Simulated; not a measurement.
BN: element substitutions

Base system: BN in the h-BN type structure (space group P6_3/mmc, No. 194; a = 2.501 Å, c = 6.526 Å).

Each row replaces one element on all its sites; cell and atoms are relaxed.

Method: Kohn–Sham DFT with the r2SCAN+rVV10 functional, run with PAW and 500 eV plane waves, no spin-orbit coupling.

Candidates:
(a) N → F
(b) B → Ga
(c) N → P

For the base:

The lattice parameter a is 4.725 bohr.

Problem. Order them by lattice parameter a, highest first.

Solution. (a) N → F (6.829 bohr), (b) B → Ga (6.236 bohr), (c) N → P (6.052 bohr)

Swap products start from the parent's structure and symmetry; they can be hypothetical, and stability was not tested.
